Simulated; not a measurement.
Take Te (space group P3_121, No. 152; a = 4.624 Å, c = 5.904 Å; made of chains) as the base.

Computed with r2SCAN, no spin-orbit coupling, earlier PAW set.

One element swap was made to it and the cell was relaxed again, which ended in a simple cubic structure (Pm-3m, one atom per cell). Results:

```csv
quantity,base,after
density,5.82 g/cm³,18.36 g/cm³
band gap,0.54 eV,zero
shortest interatomic distance,282.7 pm,260.3 pm
```

Question: What was done to the base?
A) Te → Pt
B) Te → Ge
C) Te → Ir

Answer: A, Te → Pt. For comparison, the shortest interatomic distance in the other runs: Te → Ir gives 255.1 pm; Te → Ge gives 268.1 pm.

With Te present, leaving out spin-orbit coupling can change the band edges. No phonon test of stability was made. As relaxed here, Pt, Ir and Ge are hypothetical phases, not in the database extracts checked. The final runs are not spin-polarised. Pt (to Pm-3m), Ir (to Pm-3m) and Ge (to Pm-3m) left the parent's chain structure on relaxing and ended simple cubic, so the changes in the table come from the new structure as well as the new element. No dispersion term is included, though the crystal is made of layers, chains or molecules, so its spacings can come out too wide.
